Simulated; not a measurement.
Consider the energy of configuration A over configuration B. The value is E(A) − E(B).

Cell A: a slab of Si (diamond, Fd-3m) cut along (100), 68 atoms, rectangular cell of 7.74 × 15.47 Å (119.7 Å²), symmetry P1 within 0.02 Å, 11.4 Å thick under 15 Å of vacuum, in-plane vectors held at the crystal's; planes from bottom to top: H8 | Si8H8 | Si8 × 5 | AlCl | Cl2, its two faces unlike (dipole correction applied); added, foreign or displaced atoms, above the top plane and below the bottom plane and within the planes: AlSi2Cl3 bound through Si to 2 Si at 2.36 Å; two times Si2 bound through Si to 2 Si at 2.35 Å; Si2 bound through Si to 2 Si at 2.33 Å; 12 times H bound to 1 Si at 1.50 Å; four times H bound to 1 Si at 1.51 Å; spin state with PBE: run without spin, k-point mesh 3×2×1.
```yaml
crystal:
  lattice:
    - [7.73573, 0.00000, 0.00000]
    - [0.00000, 15.47147, 0.00000]
    - [0.00000, 0.00000, 26.64001]
  atoms:
    - { symbol: Si, position: [0.99740, 0.99015, 0.33446] }
    - { symbol: Si, position: [0.00011, 0.24452, 0.33556] }
    - { symbol: Si, position: [0.00133, 0.48861, 0.33406] }
    - { symbol: Si, position: [0.99892, 0.74540, 0.33389] }
    - { symbol: Si, position: [0.50206, 0.99015, 0.33449] }
    - { symbol: Si, position: [0.49930, 0.24446, 0.33561] }
    - { symbol: Si, position: [0.49814, 0.48861, 0.33408] }
    - { symbol: Si, position: [0.50044, 0.74538, 0.33392] }
    - { symbol: Si, position: [0.24971, 0.01216, 0.38161] }
    - { symbol: Si, position: [0.24966, 0.26977, 0.38337] }
    - { symbol: Si, position: [0.24971, 0.51173, 0.38291] }
    - { symbol: Si, position: [0.24966, 0.76944, 0.38141] }
    - { symbol: Si, position: [0.74976, 0.01262, 0.38378] }
    - { symbol: Si, position: [0.74976, 0.26861, 0.38326] }
    - { symbol: Si, position: [0.74976, 0.51046, 0.38166] }
    - { symbol: Si, position: [0.74971, 0.76837, 0.38230] }
    - { symbol: Si, position: [0.24969, 0.13965, 0.42895] }
    - { symbol: Si, position: [0.24971, 0.39105, 0.43901] }
    - { symbol: Si, position: [0.24974, 0.64129, 0.42863] }
    - { symbol: Si, position: [0.24966, 0.89058, 0.43649] }
    - { symbol: Si, position: [0.74983, 0.14078, 0.43102] }
    - { symbol: Si, position: [0.74973, 0.39021, 0.43770] }
    - { symbol: Si, position: [0.74982, 0.63864, 0.42849] }
    - { symbol: Si, position: [0.74973, 0.88932, 0.43779] }
    - { symbol: Si, position: [0.00222, 0.13887, 0.47965] }
    - { symbol: Si, position: [0.99781, 0.38770, 0.49106] }
    - { symbol: Si, position: [0.99974, 0.63717, 0.47849] }
    - { symbol: Si, position: [0.00130, 0.88634, 0.48974] }
    - { symbol: Si, position: [0.49730, 0.13902, 0.47958] }
    - { symbol: Si, position: [0.50164, 0.38771, 0.49105] }
    - { symbol: Si, position: [0.49981, 0.63721, 0.47845] }
    - { symbol: Si, position: [0.49809, 0.88636, 0.48970] }
    - { symbol: Si, position: [0.00635, 0.01873, 0.53577] }
    - { symbol: Si, position: [0.99103, 0.25480, 0.53718] }
    - { symbol: Si, position: [0.98393, 0.52053, 0.53694] }
    - { symbol: Si, position: [0.01560, 0.75450, 0.53636] }
    - { symbol: Si, position: [0.49260, 0.01886, 0.53562] }
    - { symbol: Si, position: [0.50858, 0.25484, 0.53720] }
    - { symbol: Si, position: [0.51553, 0.52057, 0.53689] }
    - { symbol: Si, position: [0.48379, 0.75451, 0.53632] }
    - { symbol: Si, position: [0.24954, 0.06216, 0.58278] }
    - { symbol: Si, position: [0.24981, 0.21836, 0.57993] }
    - { symbol: Si, position: [0.24973, 0.57823, 0.56337] }
    - { symbol: Si, position: [0.24974, 0.72144, 0.59162] }
    - { symbol: Si, position: [0.74943, 0.08151, 0.56371] }
    - { symbol: Si, position: [0.74982, 0.22375, 0.58988] }
    - { symbol: Si, position: [0.74968, 0.55566, 0.59186] }
    - { symbol: Si, position: [0.74969, 0.69788, 0.56292] }
    - { symbol: H, position: [0.99333, 0.03038, 0.28339] }
    - { symbol: H, position: [0.99492, 0.89458, 0.32486] }
    - { symbol: H, position: [0.99921, 0.27465, 0.28214] }
    - { symbol: H, position: [0.00146, 0.14733, 0.33216] }
    - { symbol: H, position: [0.00332, 0.52961, 0.28318] }
    - { symbol: H, position: [0.00345, 0.39328, 0.32391] }
    - { symbol: H, position: [0.99658, 0.77776, 0.28092] }
    - { symbol: H, position: [0.99950, 0.64843, 0.32931] }
    - { symbol: H, position: [0.50609, 0.03035, 0.28340] }
    - { symbol: H, position: [0.50454, 0.89458, 0.32490] }
    - { symbol: H, position: [0.50019, 0.27453, 0.28218] }
    - { symbol: H, position: [0.49794, 0.14726, 0.33223] }
    - { symbol: H, position: [0.49615, 0.52962, 0.28320] }
    - { symbol: H, position: [0.49603, 0.39328, 0.32392] }
    - { symbol: H, position: [0.50283, 0.77772, 0.28095] }
    - { symbol: H, position: [0.49979, 0.64842, 0.32934] }
    - { symbol: Al, position: [0.25400, 0.02499, 0.67151] }
    - { symbol: Cl, position: [0.49125, 0.01125, 0.70903] }
    - { symbol: Cl, position: [0.02376, 0.99915, 0.71051] }
    - { symbol: Cl, position: [0.24961, 0.25919, 0.65555] }
```

Cell B: a slab of Si (diamond, Fd-3m) cut along (100), 68 atoms, rectangular cell of 7.74 × 15.47 Å (119.7 Å²), symmetry P1 within 0.02 Å, 12.0 Å thick under 15 Å of vacuum, in-plane vectors held at the crystal's; planes from bottom to top: H8 | Si8H8 | Si8 × 5 | AlCl2 | Cl, its two faces unlike (dipole correction applied); added, foreign or displaced atoms, above the top plane and below the bottom plane and within the planes: AlSi4Cl3 bound through Si to 2 Si at 2.30–2.34 Å; two times Si2 bound through Si to 2 Si at 2.35 Å; three times H bound to 1 Si at 1.51 Å; 13 times H bound to 1 Si at 1.50 Å; spin state with PBE: run without spin, k-point mesh 3×2×1.
```yaml
crystal:
  lattice:
    - [7.73573, 0.00000, 0.00000]
    - [0.00000, 15.47147, 0.00000]
    - [0.00000, 0.00000, 26.72794]
  atoms:
    - { symbol: Si, position: [0.00829, 0.00504, 0.33805] }
    - { symbol: Si, position: [0.00202, 0.25551, 0.33587] }
    - { symbol: Si, position: [0.01081, 0.50109, 0.33337] }
    - { symbol: Si, position: [0.01292, 0.75993, 0.33399] }
    - { symbol: Si, position: [0.51084, 0.00130, 0.33379] }
    - { symbol: Si, position: [0.50514, 0.25784, 0.33361] }
    - { symbol: Si, position: [0.51006, 0.50281, 0.33286] }
    - { symbol: Si, position: [0.51359, 0.75808, 0.33320] }
    - { symbol: Si, position: [0.26368, 0.97959, 0.38302] }
    - { symbol: Si, position: [0.25691, 0.23743, 0.38263] }
    - { symbol: Si, position: [0.26155, 0.47990, 0.38134] }
    - { symbol: Si, position: [0.26417, 0.73793, 0.38178] }
    - { symbol: Si, position: [0.75501, 0.97620, 0.38364] }
    - { symbol: Si, position: [0.75006, 0.23286, 0.38323] }
    - { symbol: Si, position: [0.75928, 0.47744, 0.38056] }
    - { symbol: Si, position: [0.76247, 0.73379, 0.38129] }
    - { symbol: Si, position: [0.25486, 0.10893, 0.42903] }
    - { symbol: Si, position: [0.26145, 0.35982, 0.43710] }
    - { symbol: Si, position: [0.26137, 0.60910, 0.42777] }
    - { symbol: Si, position: [0.26482, 0.85857, 0.43764] }
    - { symbol: Si, position: [0.74142, 0.10440, 0.43068] }
    - { symbol: Si, position: [0.75712, 0.35688, 0.43611] }
    - { symbol: Si, position: [0.76113, 0.60541, 0.42788] }
    - { symbol: Si, position: [0.76127, 0.85352, 0.43747] }
    - { symbol: Si, position: [0.00009, 0.10822, 0.47563] }
    - { symbol: Si, position: [0.00821, 0.36199, 0.48769] }
    - { symbol: Si, position: [0.01126, 0.61000, 0.47752] }
    - { symbol: Si, position: [0.01348, 0.85828, 0.48905] }
    - { symbol: Si, position: [0.49425, 0.11218, 0.48397] }
    - { symbol: Si, position: [0.51164, 0.36201, 0.49020] }
    - { symbol: Si, position: [0.51106, 0.61079, 0.47768] }
    - { symbol: Si, position: [0.51412, 0.85887, 0.49091] }
    - { symbol: Si, position: [0.00904, 0.99234, 0.53295] }
    - { symbol: Si, position: [0.01332, 0.22684, 0.52956] }
    - { symbol: Si, position: [0.99631, 0.49297, 0.53525] }
    - { symbol: Si, position: [0.02631, 0.72649, 0.53573] }
    - { symbol: Si, position: [0.54699, 0.98892, 0.54003] }
    - { symbol: Si, position: [0.51069, 0.23244, 0.53944] }
    - { symbol: Si, position: [0.52692, 0.49432, 0.53580] }
    - { symbol: Si, position: [0.49519, 0.72638, 0.53660] }
    - { symbol: Si, position: [0.27839, 0.04246, 0.56079] }
    - { symbol: Si, position: [0.25355, 0.19191, 0.58137] }
    - { symbol: Si, position: [0.26087, 0.54974, 0.56301] }
    - { symbol: Si, position: [0.25947, 0.69309, 0.59127] }
    - { symbol: Si, position: [0.78384, 0.02476, 0.59368] }
    - { symbol: Si, position: [0.77230, 0.17944, 0.57620] }
    - { symbol: Si, position: [0.76270, 0.52590, 0.59044] }
    - { symbol: Si, position: [0.76111, 0.66855, 0.56224] }
    - { symbol: H, position: [0.00687, 0.10244, 0.33685] }
    - { symbol: H, position: [0.00548, 0.97855, 0.28415] }
    - { symbol: H, position: [0.99298, 0.35113, 0.32654] }
    - { symbol: H, position: [0.00453, 0.21585, 0.28479] }
    - { symbol: H, position: [0.00998, 0.59788, 0.32741] }
    - { symbol: H, position: [0.01389, 0.46652, 0.28104] }
    - { symbol: H, position: [0.00795, 0.85545, 0.32424] }
    - { symbol: H, position: [0.01607, 0.71949, 0.28313] }
    - { symbol: H, position: [0.51541, 0.09830, 0.32953] }
    - { symbol: H, position: [0.50824, 0.96952, 0.28090] }
    - { symbol: H, position: [0.50963, 0.35306, 0.32337] }
    - { symbol: H, position: [0.50351, 0.21610, 0.28313] }
    - { symbol: H, position: [0.51142, 0.59968, 0.32802] }
    - { symbol: H, position: [0.50793, 0.47002, 0.28016] }
    - { symbol: H, position: [0.51778, 0.85354, 0.32368] }
    - { symbol: H, position: [0.51102, 0.71816, 0.28221] }
    - { symbol: Al, position: [0.14005, 0.24612, 0.66199] }
    - { symbol: Cl, position: [0.17402, 0.17360, 0.72805] }
    - { symbol: Cl, position: [0.18438, 0.38232, 0.66560] }
    - { symbol: Cl, position: [0.82749, 0.24175, 0.65064] }
```

All numbers come from an electronic-structure code, plane waves with PAW, the program's default PAW set, cutoff 420 eV, 500 eV for r2SCAN. The structures are at rest with PBE, within the held lattices; other levels are single points on them. HSE06 runs on coarser k-point meshes, mended by the PBE difference between the two meshes. Neutral cells; Fermi-Dirac smearing of at most 0.05 eV in the solids, energies taken to zero width. The lattices are those relaxed with PBE, so at other levels the solids can be strained, which adds to the spread. Larger cells are relaxed from a start prepared with the learned potential CHGNet, on a coarser mesh till forces fall under 0.03 eV/Å, which some starts already meet. A dispersion term (D3(BJ), or D4 for r2SCAN) was computed beside these levels and is taken off wherever the name lacks it. No zero-point or thermal terms. Cells are local rest points, mostly with their start's symmetry. No correction for cell size.

Problem. Estimate the value that PBE returns for this input.

Solution. 0.09 eV for A less B, so B lies lower.

Problem. How does the value move with the functional?

Solution. 
| Level | value (eV) | less PBE |
|---|---|---|
| r2SCAN | 0.09 | 0.00 |
| HSE06 | 0.03 | -0.06 |

The levels shown span 0.06 eV, from HSE06 (0.03) to PBE (0.09).
